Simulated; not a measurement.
The parent structure is Al₂Cu (space group I4/mcm, No. 140).

```
Al2Cu
1.0
   -3.02979     3.02979     2.43726
    3.02979    -3.02979     2.43726
    3.02979     3.02979    -2.43726
Al Cu
4 2
Cartesian
  0.95908   3.98888   0.00000
  0.95908   2.07071   2.43726
  2.07071   0.95908   0.00000
  2.07071  -0.95908   2.43726
  0.00000   0.00000   1.21863
  0.00000   0.00000   3.65588
```

Cartesian axes are those of the cell as printed.

Calculations: PBE/PAW, spin-orbit coupling left out.

One change was made to it. Results:

| quantity | base | after |
|---|---|---|
| space group | I4/mcm (No. 140) | P-1 (No. 2) |
| volume per atom | 14.92 Å³ | 14.90 Å³ |
| energy relative to the base (free energy F) | 0 meV/atom | +2.1 meV/atom |
| largest internal atomic displacement | – | 0.014 Å |

Q: Which of these changes matches the shifts?
A. biaxial strain −4.16 %, plane normal [001]
B. strain tensor (xx, yy, zz, yz, xz, xy) = (+0.64, +0.67, −1.39, +0.24, −0.13, +0.80) %
C. strain tensor (xx, yy, zz, yz, xz, xy) = (−0.19, −0.40, −0.49, +0.68, +0.25, −1.00) %
D. strain tensor (xx, yy, zz, yz, xz, xy) = (+1.71, −1.43, +0.92, +0.18, +0.38, +0.95) %

A: B, strain tensor (xx, yy, zz, yz, xz, xy) = (+0.64, +0.67, −1.39, +0.24, −0.13, +0.80) %. For comparison, the energy relative to the base in the other runs: strain tensor (xx, yy, zz, yz, xz, xy) = (−0.19, −0.40, −0.49, +0.68, +0.25, −1.00) % gives +1.6 meV/atom; strain tensor (xx, yy, zz, yz, xz, xy) = (+1.71, −1.43, +0.92, +0.18, +0.38, +0.95) % gives +3.5 meV/atom; biaxial strain −4.16 %, plane normal [001] gives +32 meV/atom.

The k-mesh was 12×12×12, Γ-centred; small strain energies of a metal can depend on the mesh. In the biaxial run the out-of-plane cell height was relaxed along with the atoms; in the others only the atoms were. No spin polarisation for Al2Cu.
